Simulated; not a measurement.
Base system: Li$_{2}$Se in the anti-fluorite structure (space group Fm-3m, No. 225; a = 6.006 Å). Axes: x, y, z lie along the cube axes.

The values are results of Kohn–Sham DFT with the PBE functional, run with PAW and 420 eV plane waves, no spin-orbit coupling, not measurements.

One thing is altered: the cell is compressed by 1.00 % along z with no lateral relaxation; the atoms relax in the strained cell.

### Question
Predict the stress tensor and what it implies for the stiffness.

### Answer
Stress of the strained cell less that of the base (GPa, compression positive):
```
   0.18    0.00    0.00
   0.00    0.18    0.00
   0.00    0.00    0.68
```

Then −Δσ_ii/ε with ε = -0.0100 gives relaxed-ion elastic constants: C33 ≈ 68 GPa.

No phonon test of stability was made.
